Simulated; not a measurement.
A free linear chain of W atoms, two a period and paired so that short and long bonds alternate, stretched and compressed along its axis from its relaxed period of 4.826 Å, atoms relaxed at each length.

The numbers are results of PBE (plane waves to 420 eV, PAW), not measurements. Mesh 1×1×68. Collinear spin, started with parallel moments, which vanish. One-dimensional cell, images about 11 Å apart. A hypothetical model. Symmetry and one short period hold its shape; lower forms weren't sought. Values not marked SOC lack spin–orbit coupling. Buckling under compression is shut out by symmetry and the short period. Energies are free energies at a Fermi–Dirac width of 0.02 eV, from the unstrained cell.

```tsv
strain (%)	energy (meV a period)	axial force (nN)	PBE gap (eV)
-3.0	+57	-1.35	0.81
-1.5	+13	-0.60	0.83
0.0	0	0.00	0.65
+1.5	+11	+0.47	0.48
+3.0	+41	+0.85	0.32
```

The slope of the force at zero strain is 36 nN.
